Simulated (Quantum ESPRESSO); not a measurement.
## Cost against accuracy: K_POINTS for SiP₂ (Pa-3, 12 atoms in the cell)

Cell: a = 5.6394 Å, b = 5.6394 Å, c = 5.6394 Å, α = 90.00°, β = 90.00°, γ = 90.00°.

Method of the run: PBEsol, PseudoDojo standard norm-conserving (PBESOL) pseudopotentials (plane waves; Quantum ESPRESSO).

Base settings: ecutwfc = 45 Ry; occupations = smearing; smearing = gaussian; degauss = 0.0099958 Ry; potentials = {Si: Si.upf, P: P.upf}; K_POINTS = automatic 5 5 5 0 0 0; conv_thr = 1e-08 Ry.

Misses are taken against the tightest run, automatic 12 12 12 0 0 0, which need not be fully converged itself. The energy is the free energy per atom.

The count of work is k-points × plane waves × bands × iterations; it is no time, and leaves out set-up, grids and terms that scale otherwise. Core times come from one kind of shared machine and are given to one figure; runs under 30 s give none.

The starting cell comes from a database of computed structures (which also holds hypothetical and non-ambient phases and stackings), without a prior relaxation at this level. Its lattice was rescaled by a random factor within 2.5 % of one. In the base run, with a pressure of about 4 GPa the cell is away from its equilibrium volume at this level. The run gives no clean gap (levels at the Fermi energy touch, overlap or are partly filled at this smearing), which alone does not show that the compound is a metal.

The runs (K_POINTS): automatic 1 1 1 0 0 0 | automatic 2 2 2 0 0 0 | automatic 3 3 3 0 0 0 | automatic 4 4 4 0 0 0 | automatic 5 5 5 0 0 0 | automatic 6 6 6 0 0 0 | automatic 7 7 7 0 0 0 | automatic 8 8 8 0 0 0 | automatic 9 9 9 0 0 0 | automatic 12 12 12 0 0 0.

Q: Which is the coarsest setting among those run that, with all tighter ones, holds the energy within 5 meV/atom of the reference, and what does it save?

A: automatic 3 3 3 0 0 0, off by 0.10 meV/atom; it needs 0.034 of the reference's count of work.

Q: Which is the coarsest setting among those run that, with all tighter ones, holds the energy within 1 meV/atom of the reference, and what does it save?

A: automatic 6 6 6 0 0 0, off by 0.31 meV/atom; it needs 0.20 of the reference's count of work and about 0.1 of the reference's time. The coarser automatic 3 3 3 0 0 0 also lies inside, but a setting between leaves the range again, so that is luck.

Q: What does the step from automatic 4 4 4 0 0 0 to automatic 8 8 8 0 0 0 buy?

A: It takes the miss in the energy from 3.2 to 0.62 meV/atom, for 4.1 times the count of work and roughly 6 times the time.

| K_POINTS | energy less reference (meV/atom) | pressure less reference (GPa) | largest difference in the force on any atom (eV/Å) | count of work / reference | core time / reference (rough) |
|---|---|---|---|---|---|
| automatic 1 1 1 0 0 0 | -370.19 | -10.98 | 2.612 | 0.0084 | – |
| automatic 2 2 2 0 0 0 | -33.22 | -0.07 | 0.282 | 0.029 | – |
| automatic 3 3 3 0 0 0 | 0.10 | -0.05 | 0.161 | 0.034 | – |
| automatic 4 4 4 0 0 0 | -3.21 | 0.00 | 0.010 | 0.092 | 0.07 |
| automatic 5 5 5 0 0 0 | -3.60 | -0.01 | 0.015 | 0.092 | 0.10 |
| automatic 6 6 6 0 0 0 | -0.31 | 0.03 | 0.006 | 0.20 | 0.1 |
| automatic 7 7 7 0 0 0 | -0.65 | 0.01 | 0.006 | 0.20 | 0.2 |
| automatic 8 8 8 0 0 0 | -0.62 | 0.00 | 0.006 | 0.38 | 0.4 |
| automatic 9 9 9 0 0 0 | 0.15 | 0.01 | 0.004 | 0.38 | 0.3 |
| automatic 12 12 12 0 0 0 | 0.00 | 0.00 | 0.000 | 1.0 | 1 |
